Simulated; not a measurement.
## Response to strain in Mg2Ge

Take Mg₂Ge in the anti-fluorite structure (space group Fm-3m, No. 225; a = 6.364 Å) as the base. Axes: x, y, z lie along the cube axes.

Strains are applied to the cell and any free atomic positions relax.

Calculations: PBEsol (PAW, no spin-orbit coupling).

Notes on the quantities. energy relative to the base: free energy F; pressure: mean of the normal stresses, compression positive.

```json
[
 {"variant": "base", "energy relative to the base": "0 meV/atom", "pressure": "0.0 GPa", "band gap": "0.08 eV"},
 {"variant": "uniaxial strain ε_zz = −3.00 %", "energy relative to the base": "___", "pressure": "1.7 GPa", "band gap": "zero"},
 {"variant": "uniaxial strain ε_zz = −2.50 %", "energy relative to the base": "+4.9 meV/atom", "pressure": "___", "band gap": "zero"},
 {"variant": "uniaxial strain ε_zz = −2.00 %", "energy relative to the base": "+3.1 meV/atom", "pressure": "1.1 GPa", "band gap": "zero"},
 {"variant": "uniaxial strain ε_zz = −1.50 %", "energy relative to the base": "+1.7 meV/atom", "pressure": "0.8 GPa", "band gap": "zero"},
 {"variant": "uniaxial strain ε_zz = −0.50 %", "energy relative to the base": "+0.2 meV/atom", "pressure": "___", "band gap": "0.05 eV"},
 {"variant": "uniaxial strain ε_zz = +0.50 %", "energy relative to the base": "+0.2 meV/atom", "pressure": "-0.26 GPa", "band gap": "0.07 eV"},
 {"variant": "uniaxial strain ε_zz = +1.00 %", "energy relative to the base": "+0.7 meV/atom", "pressure": "-0.51 GPa", "band gap": "0.06 eV"},
 {"variant": "uniaxial strain ε_zz = +1.50 %", "energy relative to the base": "+1.7 meV/atom", "pressure": "-0.75 GPa", "band gap": "0.05 eV"},
 {"variant": "uniaxial strain ε_zz = +2.00 %", "energy relative to the base": "___", "pressure": "-1.0 GPa", "band gap": "zero"}
]
```

Question: What belongs in the blanks?

Answer: 
- uniaxial strain ε_zz = −3.00 %, energy relative to the base: +7.1 meV/atom
- uniaxial strain ε_zz = −2.50 %, pressure: 1.4 GPa
- uniaxial strain ε_zz = −0.50 %, pressure: 0.27 GPa
- uniaxial strain ε_zz = +2.00 %, energy relative to the base: +2.9 meV/atom

Whether these cells are dynamically stable was not tested. All final runs are without spin polarisation. Gaps under 0.05 eV, about the width of the smearing, are given as zero. A zero or small gap of Mg2Ge can be the functional's error rather than a property of the material.
